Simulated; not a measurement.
Input:

```yaml
crystal:
  lattice:
    - [-0.01917, 2.71995, 2.71995]
    - [2.71995, -0.01917, 2.71995]
    - [2.71995, 2.71995, -0.01917]
  atoms:
    - { symbol: Ga, position: [0.99950, 0.99950, 0.99950] }
    - { symbol: P, position: [0.25050, 0.25050, 0.25050] }
```

Calculation: r2SCAN with spin-orbit coupling, rigid bands (plane waves, PAW). Condition of this run: biaxial stress in (111) of -1.4 GPa (compression positive) (the target of the relaxation). Cell: cell and atoms relaxed with PBEsol, then loaded as said.

Problem. What conductivity effective mass (n e² τ/σxx) do dilute holes have along a cubic axis at 300 K?

Solution. 0.39 mₑ. The mass depends on direction under this stress: holes are lighter along [111] and heavier in the (111) plane.

Problem. Predict the electron conductivity mass (n e² τ/σxx) along a cubic axis at 300 K.

Solution. 0.34 mₑ. Electrons are heavier along [111] and lighter in the (111) plane.

Problem. And the band gap?

Solution. 1.78 eV at this level; semilocal functionals usually fall short of the measured gap.

Rigid bands, one relaxation time for all states, no polarons. Geometry: cell and atoms relaxed with PBEsol.
